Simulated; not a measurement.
Substrate model: MgO(100), 3x3 primitive surface cells, 3 layers, lowest layer fixed; cell 8.9 x 8.9 Å; about 4 Å thick over the host's atoms, 18 atoms held. These are PBE-D3(BJ) (plane waves to 420 eV, PAW) values and carry that method's errors. Sampling: 1x1x1 k points. The slab states were run without spin polarisation. Slab thickness, cell and mesh are as stated and are not converged limits. No zero-point or entropy terms are included. Each state was relaxed from one prepared geometry.

One Si2H6 a cell is brought to MgO(100). Relaxed result near the molecule:

```
atom     x (Å)  y (Å)   z (Å)
------  ------  -----  ------
O(1)     1.492  1.476   5.282
Mg(6)    0.000  2.972   5.241
O(7)     1.494  4.460   5.275
O(19)    4.468  1.478   5.284
Mg(24)   2.985  2.972   5.242
O(37)   -1.484  1.477   5.282
Si(a0)   1.443  2.165   8.221
Si(a1)   1.401  2.811  10.481
H(a2)    0.228  2.766   7.588
H(a3)    2.701  2.718   7.630
H(a4)    1.414  0.677   8.103
H(a5)    2.595  2.278  11.209
H(a6)    1.409  4.304  10.588
H(a7)    0.166  2.296  11.155
```

### Question
What is the adsorption energy against the free Si2H6 and the slab before, and how much of it is dispersion?

### Answer
-0.44 eV (negative: bound); the D3 term gives -0.42 eV of it. Its closest contacts to the rest of the cell: H(a2)...Mg(6) 2.37 Å, H(a3)...Mg(24) 2.42 Å, H(a3)...O(1) 2.92 Å.

This adsorbed start lies 0.13 eV over the lowest one found with the same atoms.
